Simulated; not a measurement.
The starting structures come from a database of crystals and need not be the phases stable at ambient conditions.

Crystal: GaSe (R3m, not sure to be the ambient phase, 4 atoms a cell, 24.5 Å³ an atom); planes in its conventional cell.

Level of theory: PBEsol (plane waves, PAW).

The gap is the functional's own. No spin-orbit coupling. Mid-gap values are interpolated on the energy grid.

| plane | area of the cell (Å²) | mid-gap κ (1/Å) | largest κ in the gap (1/Å) |
|---|---|---|---|
| (001) | 12.3 | 0.06 | 0.06 |
| (101) | 30.2 | ? | ? |

Problem. The slowest decay depends on the direction. Supply the withheld values.

Solution. 
- (101), mid-gap κ (1/Å): 0.09
- (101), largest κ in the gap (1/Å): 0.10
